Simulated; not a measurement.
Consider Ni in the fcc (Cu type) structure (space group Fm-3m, No. 225; a = 3.521 Å; ferromagnetic; relaxed with 0.1 eV smearing). Axes: x, y, z lie along the cube axes.

Method: PBE, no SOC.

Now apply this change: uniaxial strain ε_zz = −2.10 %, all other strain components held at zero, atoms relaxed at fixed cell.

### Question
Predict the stress tensor and what it implies for the stiffness.

### Answer
Stress of the strained cell less that of the base (GPa, compression positive):
```
    3.6     0.0     0.0
    0.0     3.6     0.0
    0.0     0.0     6.1
```

Then −Δσ_ii/ε with ε = -0.0210 gives secant stiffness values (nonlinear terms included at this strain): C33 ≈ 290 GPa, C13 ≈ 172 GPa and C23 ≈ 172 GPa.

As a check, the harmonic strain energy −½ V₀ Δσ:ε is 4.4 meV/atom; the computed energy rise is 4.3 meV/atom.

The magnetic state is the one reached from the starting moments; the real material's order can differ, and small cells can't hold many antiferromagnetic ones. No phonon test of stability was made.
